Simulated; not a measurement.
## By hand: formation energy of Ga2PN (P3m1) from the elements

We look at the formation energy of Ga2PN (P3m1) from the elements. Reaction: P (black phosphorus) + 2 Ga (Cmce) + 1/2 N2 (gas) → Ga2PN (P3m1). Negative: the products are lower in energy. The value is per atom of the solid.

Ga2PN (P3m1), 4 atoms in the cell; this is a structure built by hand that this text hasn't matched to a measured one. Conventional cell: a = 3.5157 Å, b = 3.5157 Å, c = 5.8563 Å, α = 90.00°, β = 90.00°, γ = 120.00°.

Method: PAW, neutral cells at 0 K with nuclei at rest, on structures from PBE+D3(BJ). The program runs with its default PAW set. Other levels take these structures, unless marked own geometry. The lattices are those relaxed with PBE+D3(BJ), so at other levels the solids can be strained, which adds to the spread.

Total energies of the cells in eV, at zero smearing width. They compare only within one column; the weights balance every element.

```json
[
 {"cell": "Ga2PN (P3m1)", "atoms": "4", "weight": "+4", "r2SCAN+D4": "-8726.23743", "r2SCAN+D4 (own geometry)": "-8726.24496"},
 {"cell": "P (black phosphorus)", "atoms": "4", "weight": "−1", "r2SCAN+D4": "-3037.10579", "r2SCAN+D4 (own geometry)": "-3037.21033"},
 {"cell": "Ga (Cmce)", "atoms": "4", "weight": "−2", "r2SCAN+D4": "-15161.69012", "r2SCAN+D4 (own geometry)": "-15161.70409"},
 {"cell": "N2 (gas)", "atoms": "2", "weight": "−2", "r2SCAN+D4": "-769.62015", "r2SCAN+D4 (own geometry)": "-769.62630"}
]
```

r2SCAN+D4: 4 × (-8726.23743) − (-3037.10579) − 2 × (-15161.69012) − 2 × (-769.62015) = -5.223 eV; dividing by 16 atoms gives -0.33 eV/atom.

r2SCAN+D4 (own geometry): 4 × (-8726.24496) − (-3037.21033) − 2 × (-15161.70409) − 2 × (-769.62630) = -5.109 eV; dividing by 16 atoms gives -0.32 eV/atom.

What follows from the r2SCAN+D4 value: A formula unit of Ga2PN has 4 atoms, so it forms with -0.3265 × 4 = -1.306 eV, or -126.0 kJ/mol at 96.485 kJ/mol per eV.
